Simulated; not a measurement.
## C: uniaxial strain ε_zz = −2.00 %

The reference is C in the diamond structure (space group Fd-3m, No. 227; a = 3.572 Å). Axes: x, y, z lie along the cube axes.

Perturbation: the cell is compressed by 2.00 % along z with no lateral relaxation; the atoms relax in the strained cell.

All numbers come from Kohn–Sham DFT with the PBE functional, run with PAW and 420 eV plane waves, without spin-orbit coupling. Γ-centred 16×16×16 mesh, Fermi–Dirac width 0.05 eV.

Volume per atom: 5.58 Å³ (base 5.69 Å³)
Space group: I4_1/amd (No. 141) (base Fd-3m (No. 227))
Shortest interatomic distance: 1.536 Å (base 1.547 Å)
Energy relative to the base (free energy F): +7.6 meV/atom
Pressure (mean of the normal stresses, compression positive): 9.09 GPa (base 0.00 GPa)
Band gap: 3.65 eV (base 4.13 eV)
Gap character: indirect, Γ → k = (3/8, 3/8, 0) in the run's primitive reciprocal basis
Smallest direct gap: 5.27 eV (base 5.58 eV)
Electron mass: 1.5 mₑ along k, 0.29 mₑ across (off the special points) (base 1.7 mₑ along k, 0.29 mₑ across (off the special points))
Hole mass: 0.54 mₑ along z, 0.28 mₑ across (at Γ)
Valence-band top at Γ (three highest levels, from the VBM): 0.00, -0.30, -0.30 eV (base 0.00, 0.00, 0.00 eV)
Stress (xx, yy, zz, yz, xz, xy; compression positive): (2.85, 2.85, 21.58, 0.00, 0.00, 0.00) GPa

Masses are band curvatures over ±0.01 Å⁻¹ around the edge. Along k means along the line from Γ to the band edge. Stability against distortions was not tested. Labels are those of the standard path for the cell's own space group.
